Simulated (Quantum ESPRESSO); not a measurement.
**Quantum ESPRESSO run on MnI₂ (P-3m1, 3 atoms in the cell): self-consistent single point**

Method: PBEsol, PseudoDojo standard norm-conserving (PBESOL) pseudopotentials (plane waves; Quantum ESPRESSO).

This input was run:

```fortran
&CONTROL
   calculation = 'scf'
   prefix = 'pwscf'
   outdir = './work'
   pseudo_dir = './'
   tprnfor = .true.
   tstress = .true.
/
&SYSTEM
   ibrav = 0
   nat = 3
   ntyp = 2
   ecutwfc = 100
   occupations = 'smearing'
   smearing = 'fd'
   degauss = 0.0036749
   nspin = 2
   starting_magnetization(1) = 0.267
/
&ELECTRONS
   conv_thr = 1.0d-9
   mixing_beta = 0.4
/
ATOMIC_SPECIES
Mn    54.9380  Mn.upf
I    126.9045  I.upf
ATOMIC_POSITIONS {crystal}
Mn    0.0000000000    0.0000000000    0.0000000000
I     0.3333333333    0.6666666667    0.2308900000
I     0.6666666667    0.3333333333    0.7691100000
K_POINTS {automatic}
5 5 3  0 0 0
CELL_PARAMETERS {angstrom}
   4.1685798974     0.0000000000     0.0000000000
  -2.0842899487     3.6100960889     0.0000000000
   0.0000000000     0.0000000000     7.1462000000
```

The program printed (abridged):

```
     Message from routine setup:
     using ibrav=0 with symmetry is DISCOURAGED, use correct ibrav instead
     G-vector sticks info
     --------------------
     sticks:   dense  smooth     PW     G-vecs:    dense   smooth      PW
     Sum        1723    1723    475                97987    97987   14223

     bravais-lattice index     =            0
     lattice parameter (alat)  =       7.8775  a.u.
     unit-cell volume          =     725.7360 (a.u.)^3
     number of atoms/cell      =            3
     number of atomic types    =            2
     number of electrons       =        29.00
     number of Kohn-Sham states=           19
     kinetic-energy cutoff     =     100.0000  Ry
     charge density cutoff     =     400.0000  Ry
     scf convergence threshold =      1.0E-09
     mixing beta               =       0.4000
     number of iterations used =            8  plain     mixing
     Exchange-correlation= PBESOL
                           (   1   4  10   8   0   0   0)

     crystal axes: (cart. coord. in units of alat)
               a(1) = (   1.000000   0.000000   0.000000 )
               a(2) = (  -0.500000   0.866025   0.000000 )
               a(3) = (   0.000000   0.000000   1.714301 )

     reciprocal axes: (cart. coord. in units 2 pi/alat)
               b(1) = (  1.000000  0.577350 -0.000000 )
               b(2) = (  0.000000  1.154701  0.000000 )
               b(3) = (  0.000000 -0.000000  0.583328 )

     ./Mn.upf
     Pseudo is Norm-conserving + core correction, Zval = 15.0
     Using radial grid of 1448 points,  6 beta functions with:

     ./I.upf
     Pseudo is Norm-conserving + core correction, Zval =  7.0
     Using radial grid of 1182 points,  8 beta functions with:

     atomic species   valence    mass     pseudopotential
     Mn               15.00    54.93800     Mn( 1.00)
     I                 7.00   126.90450     I ( 1.00)

     Starting magnetic structure
     atomic species   magnetization
     Mn              0.267
     I               0.000

     12 Sym. Ops., with inversion, found

   Cartesian axes

     site n.     atom                  positions (alat units)
         1        Mn     tau(   1) = (   0.0000000   0.0000000   0.0000000  )
         2        I      tau(   2) = (  -0.0000000   0.5773503   0.3958149  )
         3        I      tau(   3) = (   0.5000000   0.2886751   1.3184859  )

     number of k points=    12  Fermi-Dirac smearing, width (Ry)=  0.0037
                       cart. coord. in units 2pi/alat
        k(    1) = (   0.0000000   0.0000000   0.0000000), wk =   0.0133333
        k(    2) = (   0.0000000   0.0000000   0.1944427), wk =   0.0266667
        k(    3) = (   0.0000000   0.2309401   0.0000000), wk =   0.0800000
   [... 9 lines left out ...]

     Dense  grid:    97987 G-vectors     FFT dimensions: (  54,  54,  90)

     Initial potential from superposition of free atoms

     starting charge      28.9994, renormalised to      29.0000

     Self-consistent Calculation

     iteration #  1     ecut=   100.00 Ry     beta= 0.40
     Davidson diagonalization with overlap
     ethr =  1.00E-02,  avg # of iterations =  4.6

     Threshold (ethr) on eigenvalues was too large:
     Diagonalizing with lowered threshold

     Davidson diagonalization with overlap
     ethr =  3.53E-04,  avg # of iterations =  2.3

     total energy              =    -269.41601781 Ry
     estimated scf accuracy    <       0.10280550 Ry

     total magnetization       =     4.98 Bohr mag/cell
     absolute magnetization    =     4.98 Bohr mag/cell

     iteration #  2     ecut=   100.00 Ry     beta= 0.40
     Davidson diagonalization with overlap
     ethr =  3.55E-04,  avg # of iterations =  2.5

     total energy              =    -269.44319137 Ry
     estimated scf accuracy    <       0.07266616 Ry

     total magnetization       =     5.00 Bohr mag/cell
     absolute magnetization    =     5.00 Bohr mag/cell

     iteration #  3     ecut=   100.00 Ry     beta= 0.40
     Davidson diagonalization with overlap
     ethr =  2.51E-04,  avg # of iterations =  1.8

     total energy              =    -269.45946828 Ry
     estimated scf accuracy    <       0.00985967 Ry

     total magnetization       =     5.00 Bohr mag/cell
     absolute magnetization    =     5.00 Bohr mag/cell

   [... 6 blocks of this kind left out ...]

     iteration # 10     ecut=   100.00 Ry     beta= 0.40
     Davidson diagonalization with overlap
     ethr =  6.84E-11,  avg # of iterations =  4.2

     total energy              =    -269.46112335 Ry
     estimated scf accuracy    <       0.00000002 Ry

     total magnetization       =     5.00 Bohr mag/cell
     absolute magnetization    =     5.00 Bohr mag/cell

     iteration # 11     ecut=   100.00 Ry     beta= 0.40
     Davidson diagonalization with overlap
     ethr =  6.61E-11,  avg # of iterations =  2.0

     Magnetic moment per site  (integrated on atomic sphere of radius R)
     atom   1 (R=0.289)  charge= 13.5771  magn=  4.4725
     atom   2 (R=0.289)  charge=  4.6461  magn=  0.0994
     atom   3 (R=0.289)  charge=  4.6461  magn=  0.0994

     End of self-consistent calculation

 ------ SPIN UP ------------

          k = 0.0000 0.0000 0.0000 ( 12283 PWs)   bands (ev):

   -76.7039 -45.7159 -45.7158 -45.7158  -8.6525  -7.9811  -0.2597   0.8464
     0.8464   1.6306   1.6306   1.9031   3.2906   3.3449   3.3449   4.2138
     4.2138   6.9689   8.1592

          k = 0.0000 0.0000 0.1944 ( 12289 PWs)   bands (ev):

   -76.7039 -45.7159 -45.7158 -45.7158  -8.5917  -8.0635   0.0630   0.8516
     0.8516   1.6302   1.6302   1.9463   2.5182   3.3002   3.3002   4.2655
     4.2655   7.7566   8.2148

   [... 10 blocks of this kind left out ...]

 ------ SPIN DOWN ----------

          k = 0.0000 0.0000 0.0000 ( 12283 PWs)   bands (ev):

   -72.3563 -41.1220 -41.1220 -41.1170  -8.5073  -7.8709   0.2096   2.5083
     2.5083   3.4138   3.4872   3.4872   5.7492   5.7492   5.8523   6.7327
     6.7327   7.6461   8.5743

          k = 0.0000 0.0000 0.1944 ( 12289 PWs)   bands (ev):

   -72.3563 -41.1220 -41.1220 -41.1170  -8.4457  -7.9528   0.6097   2.5342
     2.5342   2.6100   3.4426   3.4426   5.7471   5.7471   5.8735   6.7769
     6.7769   8.5157   8.7122

   [... 10 blocks of this kind left out ...]

     the Fermi energy is     4.8550 ev

!    total energy              =    -269.46112335 Ry
     estimated scf accuracy    <          8.9E-11 Ry
     smearing contrib. (-TS)   =      -0.00000007 Ry
     internal energy E=F+TS    =    -269.46112328 Ry

     The total energy is F=E-TS. E is the sum of the following terms:
     one-electron contribution =    -217.64265330 Ry
     hartree contribution      =     116.28200293 Ry
     xc contribution           =     -52.18362195 Ry
     ewald contribution        =    -115.91685096 Ry

     total magnetization       =     5.00 Bohr mag/cell
     absolute magnetization    =     5.00 Bohr mag/cell

     convergence has been achieved in  11 iterations

     Forces acting on atoms (cartesian axes, Ry/au):

     atom    1 type  1   force =    -0.00000000    0.00000000    0.00000000
     atom    2 type  2   force =     0.00000000    0.00000000   -0.00960024
     atom    3 type  2   force =     0.00000000    0.00000000    0.00960024

     Total force =     0.013577     Total SCF correction =     0.000014

          total   stress  (Ry/bohr**3)                   (kbar)     P=      -17.87
  -0.00013337   0.00000000   0.00000000          -19.62        0.00        0.00
   0.00000000  -0.00013337   0.00000000            0.00      -19.62        0.00
  -0.00000000  -0.00000000  -0.00009761           -0.00       -0.00      -14.36

   JOB DONE.
```

The run converged in 11 iterations.

The starting cell comes from a database of computed structures (which also holds hypothetical and non-ambient phases and stackings), without a prior relaxation at this level. With one magnetic atom in the cell only a parallel order is possible.

Cost on one core of a shared machine: roughly 70 s.
